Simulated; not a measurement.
Adsorption energy and surface dipole of F on the 1x1 (001) surface of TiAl3 (cut with top plane 2 Al), one in a 1x1 cell, started at the site 'bridge Al-Al (span 2.7 Å)', worked from the runs' numbers; total energies count from the potentials' own zero.

Level of theory: PBE (plane waves to 420 eV, PAW).

Slab: 11 atoms, 8.4 Å thick at the start under the adsorbate (thin: gaps and levels are the slab's own); k 8x8x1, smearing 0.1 eV, dipole-corrected; 4 atoms held, the rest relaxed; start symmetry kept, larger cells not searched; no spin, no spin-orbit, no U, no dispersion correction. At the end it is bonded to 2 Al. In PBE it is, or lies within 0.03 eV of, the lowest of the starts that converged.

| quantity | value |
|---|---|
| slab with the adsorbate | -10109.861 eV |
| clean slab, same cell and mesh | -9300.237 eV |
| reference, ½ F2(g) | -805.593 eV |
| area of the cell | 14.79 Å² |
| change of the step from the bottom to the top vacuum level | 0.357 eV |

What is the adsorption energy against this reference?

E(slab + adsorbate) − E(slab) − E(reference) = -4.03 eV, so in this state the adsorbate is more stable than in the reference, at a coverage of 6.76 a nm².

What dipole does adsorption add to the slab along the outward normal (Helmholtz relation, ε₀ = 0.005526 e/(V·Å))?

p = −ε₀·A·ΔV = -0.029 e·Å = -0.14 D; its negative end points to the vacuum, which raises the vacuum level.
